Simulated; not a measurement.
Step 2 of the relaxation of Cu interstitial in Cu2Mg (Fd-3m), charge 0: positions (Å) and forces (eV/Å). Level of theory: PBE, PAW (plane waves to 420 eV). 5×5×5 Γ-centred k-points, no spin polarisation. The relaxation began from host sites. No random moves were made, so the site's symmetry is held. Other starts of this defect can end lower.

```
49
Lattice="0.0000 7.0427 7.0427 7.0427 0.0000 7.0427 7.0427 7.0427 0.0000" Properties=species:S:1:pos:R:3:forces:R:3 pbc="T T T"
Mg     3.3836     3.5194     3.6591   -3.9393    0.4905    3.9382
Mg     5.2822     5.2837     5.2846    0.0047   -0.0028   -0.0235
Cu     2.6413     0.8808     2.6407    0.0511    0.0562   -0.0020
Cu     0.8834     0.8841     0.8787    0.0223    0.0326   -0.0122
Cu     0.8768     2.6404     2.6408   -0.0691   -0.0242   -0.0083
Cu     2.6438     2.6469     0.8801    0.0778    0.0009    0.1006
Mg     7.0459     7.0482     3.5222    0.0379    0.0626    0.0051
Mg     8.8009     8.8027     5.2845   -0.1375   -0.1390    0.1375
Cu     6.2768     4.4976     2.6626    4.3407    3.3816    0.9662
Cu     4.3801     4.4975     0.7660   -0.9658    3.3771   -4.3358
Cu     4.4032     6.1655     2.6396   -0.0322   -0.0589    0.0322
Cu     6.1697     6.1824     0.8730    0.0377    0.1040   -0.0378
Mg     7.0437     3.5204     7.0418    0.0125   -0.0149   -0.0125
Mg     8.8008     5.2837     8.8033    0.0234   -0.0028   -0.0047
Cu     6.1640     0.8841     6.1593    0.0122    0.0326   -0.0223
Cu     4.4020     0.8808     4.4014    0.0020    0.0563   -0.0511
Cu     4.4019     2.6404     6.1660    0.0083   -0.0242    0.0691
Cu     6.1627     2.6469     4.3989   -0.1004    0.0008   -0.0775
Mg    10.5633     7.0481     7.0395   -0.0051    0.0625   -0.0379
Mg    12.3245     8.8029     8.8037   -0.0041    0.0011    0.0041
Cu     9.6743     4.4031     6.1477   -0.0921   -0.0105   -0.1047
Cu     7.9378     4.4031     4.4112    0.1047   -0.0106    0.0921
Cu     7.9231     6.1636     6.1623   -0.0011    0.0018    0.0011
Cu     9.6852     6.1659     4.4003    0.0183    0.0389   -0.0183
Mg     3.5202     7.0405     7.0405   -0.0938   -0.0713   -0.0932
Mg     5.3271     8.6195     8.7583    1.6410   -5.1011   -1.6421
Cu     2.6391     4.4028     6.1657   -0.0293    0.0232    0.0911
Cu     0.8770     4.4028     4.4036   -0.0911    0.0232    0.0293
Cu     0.8812     6.1635     6.1616    0.0038    0.0104   -0.0038
Cu     2.6398     6.1641     4.4029   -0.0123    0.0505    0.0123
Mg     7.0440    10.5633     7.0415   -0.0637   -0.0216    0.0637
Mg     8.8086    12.3281     8.8024    0.0598    0.0446   -0.0146
Cu     6.1634     7.9212     6.1597    0.0114   -0.0199   -0.0629
Cu     4.4020     7.9231     4.4013    0.0016   -0.0038    0.0090
Cu     4.4001     9.6844     6.1553    0.0104   -0.0259    0.0056
Cu     6.1624     9.6839     4.4016   -0.0002    0.0002    0.0066
Mg     7.0450     7.0405    10.5652    0.0931   -0.0712    0.0937
Mg     8.8024     8.8042    12.3258   -0.0147    0.0143    0.0147
Cu     6.1622     4.4007     9.6835    0.0019   -0.0162   -0.0028
Cu     4.4019     4.4007     7.9233    0.0028   -0.0162   -0.0019
Cu     4.4014     6.1586     9.6840   -0.0189   -0.0937    0.0189
Cu     6.1637     6.1590     7.9217    0.0334   -0.1029   -0.0334
Mg    10.5644    10.5635    10.5638    0.0047   -0.0150   -0.0047
Mg    12.3257    12.3281    12.3196    0.0146    0.0445   -0.0597
Cu     9.6841     7.9231     9.6834   -0.0090   -0.0038   -0.0016
Cu     7.9257     7.9212     7.9221    0.0629   -0.0199   -0.0114
Cu     7.9302     9.6844     9.6854   -0.0057   -0.0260   -0.0105
Cu     9.6838     9.6839     7.9231   -0.0066    0.0002    0.0002
Cu     4.7519     3.3422     2.2911   -1.0036   -2.0150    1.0002
```

The cell's energy here lies 3.39 eV above the relaxed end, reached after 6 steps.
